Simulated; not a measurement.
(CdS)1/(CdSe)3 wurtzite (0001) superlattice on CdSe, space group P3m1.

```
CELL_PARAMETERS angstrom
      4.38280     0.00000     0.00000
     -2.19140     3.79562     0.00000
      0.00000     0.00000    14.02063
ATOMIC_POSITIONS crystal
  Cd 0.33333 0.66667 0.99978
  S  0.33333 0.66667 0.18331
  Cd 0.66667 0.33333 0.23458
  Se 0.66667 0.33333 0.42648
  Cd 0.33333 0.66667 0.48964
  Se 0.33333 0.66667 0.68133
  Cd 0.66667 0.33333 0.74465
  Se 0.66667 0.33333 0.93629
```

Computed with PBE (plane waves to 420 eV, PAW). Spin–orbit coupling is left out; PBE gaps are too small against experiment. Its k-point mesh 6×6×2, Fermi–Dirac width 0.01 eV.

### Question
List the levels next to the gap at Γ of this cell's own (folded) zone, from the top of the valence band (the table ends after a fixed count of bands, which can cut a degenerate set).

### Answer
| band | E − E_v (eV) |
|---|---|
| v4 | -0.295 |
| v3 | -0.060 |
| v2 | 0.000 |
| v1 | 0.000 |
| c1 | 0.599 |
| c2 | 2.055 |
| c3 | 2.278 |
| c4 | 2.349 |
